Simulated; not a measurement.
## A slab of composition AlN (6 atoms a cell, 4.3 Å from the lowest to the highest atom), a constructed model, named by its composition alone, at the in-plane lattice given

Calculation: PBE (plane waves to 420 eV, PAW).

Slab: 6 atoms; k 9x9x1, smearing 0.025 eV, dipole-corrected; all atoms relaxed from three flat AlN layers at heights of 0.3721, 0.4730 and 0.5740 of the cell, at the same in-plane positions as below; held to the start's symmetry, so lower structures may exist; no spin, no spin-orbit, no U.

End structure:

```xyz
6
Lattice="3.2424 0.0000 0.0000 -1.6212 2.8080 0.0000 0.0000 0.0000 21.5000" Properties=species:S:1:pos:R:3 pbc="T T T"
Al     0.0000     1.8720     8.0890
N      1.6212     0.9360     7.9955
N      0.0000     1.8720    10.1698
Al     1.6212     0.9360    10.1701
Al     0.0000     1.8720    12.2513
N      1.6212     0.9360    12.3443
```

```json
{
  "gap_of_the_slab_on_its_k_mesh": "3.44 eV",
  "highest_filled_level_below_the_top_vacuum_level": "5.46 eV",
  "energy_released_by_relaxation": "0.097 eV",
  "cost": "roughly 110 core-seconds"
}
```
